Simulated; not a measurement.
Abridged output:

```
Relaxation: its limit of steps is 60 (relax.max_steps)
Pseudopotential: Li, paw, valence charge 3
Pseudopotential: Nb, paw, valence charge 13
Pseudopotential: O, paw, valence charge 6
Crystal: 10 atoms, lattice volume = 101.803 Å³
Basis set: ecut = 500 eV, 2615 PW (Γ), exchange–correlation on 160×160×160 points (64 copies of the dense FFT grid, shifted against one another)
Bands: 44, of which v1, the nominal top of the filled ones, is band 34 counted from 1 (33 counted from 0)
Symmetry: 12 space group operations
k-points: 65 of 512
Functional: x = r2scan, c = r2scan; τ floored in thin density (d = 2e-4 eV/Å³)
SCF iter   1: F=—  HF=-12960.929860 eV  |F-HF|=—  |Δ(HF+E_count)|=         —  Δρ=1.74e-2  dr2=4.25e-1  dr2_τ=6.12e-1  ethr=1.77e-3  ⟨swp⟩=6.1  Hψ=11304  notcnv=0  defer=21
SCF iter   2: F=—  HF=-12960.971427 eV  |F-HF|=—  |Δ(HF+E_count)|=   4.16e-2  Δρ=7.47e-3  dr2=1.91e-2  dr2_τ=2.31e-2  ethr=6.24e-4  ⟨swp⟩=2.5  Hψ=5108  notcnv=0  defer=242
SCF 1 converged in 7 iterations: F = -12960.969811 eV  dr2 = 3.52e-9
relax step   1: F+E_penalty+E_count = -12960.96981100 eV  Δ(F+E_penalty+E_count) = +0.000e0 eV  max|allowed force component| = 3.648e-5 eV/Å  Δτ_max = 0.0000 Å  P = +7.505 GPa  Ω = 101.803 Å³  (7 SCF iters, dr2 threshold 1.00e-7 eV, accepted)
[... steps on the carried basis left out ...]
relax step   6: F+E_penalty+E_count = -12960.90078785 eV  Δ(F+E_penalty+E_count) = +7.715e-4 eV  max|allowed force component| = 5.017e-5 eV/Å  Δτ_max = 0.0000 Å  P = +10.005 GPa  Ω = 100.538 Å³  stress off target by 7.15e-3 GPa  SCF on the basis re-selected at this cell (its energy is not comparable with the rows above)  (5 SCF iters)
SCF converged after 5 iterations
Free energy (F): -12960.900788 eV
Internal energy: -12960.900788 eV  (E = F + TS)
E sigma→0 (E₀):  -12960.900788 eV
Fermi energy:    9.374301 eV
--- Forces (eV/Å), atoms counted from 1 ---
  atom   1  Li    -0.00000000    -0.00000000    -0.00000000
  atom   2  Li     0.00000000     0.00000000     0.00000000
[...]
  atom   7  O      0.00002509    -0.00004345     0.00000000
  atom   8  O     -0.00002509     0.00004345    -0.00000000
  atom   9  O      0.00002509     0.00004345    -0.00000000
  atom  10  O     -0.00002509    -0.00004345     0.00000000
--- Stress (GPa, compression-positive) ---
       10.007145      -0.000000      -0.000000
       -0.000000      10.007145       0.000000
       -0.000000       0.000000      10.001102
  P = ⅓ Tr σ = 10.0051 GPa (100.051 kbar)
--- Relaxed structure (5 steps of the walk, 5 accepted, 1 SCFs on fresh bases) ---
  cell:  # Å, volume = 100.5384 Å³
    - [2.545532674522109, 1.4696639748663278, 4.479028056739945]
    - [-2.545532674522109, 1.4696639748663278, 4.479028056739945]
    - [-1.6279551466387133e-34, -2.9393279497326557, 4.479028056739945]
  atoms:
    - { symbol: Li, position: [0.75, 0.75, 0.75] }
    - { symbol: Li, position: [0.25, 0.25, 0.25] }
    - { symbol: Nb, position: [-1.0933781493450602e-20, 6.035245377527898e-21, 4.89853611592273e-21] }
    - { symbol: Nb, position: [0.5, 0.5, 0.5] }
    - { symbol: O, position: [0.6195979242117753, 0.8804020757882247, 0.2500000000000001] }
    - { symbol: O, position: [0.3804020757882248, 0.11959792421177534, 0.75] }
    - { symbol: O, position: [0.25, 0.6195979242117753, 0.8804020757882248] }
    - { symbol: O, position: [0.75, 0.3804020757882248, 0.11959792421177529] }
    - { symbol: O, position: [0.8804020757882247, 0.25000000000000006, 0.6195979242117753] }
    - { symbol: O, position: [0.11959792421177529, 0.75, 0.3804020757882247] }
```

Q: What was computed, and what are the main results?

A: LiNbO3, 10 atoms in the cell, with r2SCAN, scalar-relativistic without spin-orbit coupling, from a series relaxed to a target (pressure 10 GPa). The last SCF converged to F = -12960.900788 eV, or -1296.0901 eV per atom, at a pressure of 10.01 GPa. The total energy compares only with runs of the same code, potentials and settings.

Load acts through the strain it causes; cell and atoms are relaxed under it. This is the paraelectric, high-temperature phase of LiNbO3, with Li held by symmetry in the plane of its three nearest oxygens. At ambient pressure and low temperature the stable phase is the polar, ferroelectric one (R3c), which this relaxation could not reach. No other phases were tried under pressure. The cell was made from LiNbO3 (space group R-3c, No. 167) by this change: pressure 10 GPa.

Keys are those of the program.
